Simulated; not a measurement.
## CsSnI3: response to strain

Take CsSnI$_{3}$ in the cubic perovskite structure (space group Pm-3m, No. 221; a = 6.131 Å) as the base. Axes: x, y, z lie along the cube axes.

Strains are applied to the cell and any free atomic positions relax; under biaxial strain the out-of-plane vector relaxes too.

All numbers come from DFT with PBEsol, PAW potentials and a 420 eV plane-wave cutoff, no spin-orbit coupling.

Notes on the quantities. energy relative to the base: free energy F; in-plane stress: mean in-plane stress (compression positive).

```json
[
 {"variant": "base", "out-of-plane strain": "–", "energy relative to the base": "0 meV/atom", "band gap": "0.10 eV", "in-plane stress": "–"},
 {"variant": "biaxial strain +0.60 %, plane normal [001], relaxed out of plane", "out-of-plane strain": "-0.12 %", "energy relative to the base": "+0.5 meV/atom", "band gap": "…", "in-plane stress": "-0.3 GPa"},
 {"variant": "biaxial strain +1.20 %, plane normal [001], relaxed out of plane", "out-of-plane strain": "-0.25 %", "energy relative to the base": "+1.9 meV/atom", "band gap": "0.16 eV", "in-plane stress": "-0.5 GPa"},
 {"variant": "biaxial strain +1.80 %, plane normal [001], relaxed out of plane", "out-of-plane strain": "…", "energy relative to the base": "+4.2 meV/atom", "band gap": "0.19 eV", "in-plane stress": "-0.8 GPa"},
 {"variant": "biaxial strain +2.40 %, plane normal [001], relaxed out of plane", "out-of-plane strain": "-0.50 %", "energy relative to the base": "+7.3 meV/atom", "band gap": "0.22 eV", "in-plane stress": "-1.0 GPa"},
 {"variant": "biaxial strain +3.00 %, plane normal [001], relaxed out of plane", "out-of-plane strain": "-0.62 %", "energy relative to the base": "+11 meV/atom", "band gap": "…", "in-plane stress": "-1.2 GPa"}
]
```

Problem. Complete the table.

Solution. 
- biaxial strain +0.60 %, plane normal [001], relaxed out of plane, band gap: 0.13 eV
- biaxial strain +1.80 %, plane normal [001], relaxed out of plane, out-of-plane strain: -0.38 %
- biaxial strain +3.00 %, plane normal [001], relaxed out of plane, band gap: 0.24 eV

With I present, leaving out spin-orbit coupling can change the band edges. Whether these cells are dynamically stable was not tested. Many cubic perovskites are stable only at high temperature; tilts and polar distortions were not tested. The zero or small gap of CsSnI3 can change with the level of theory.
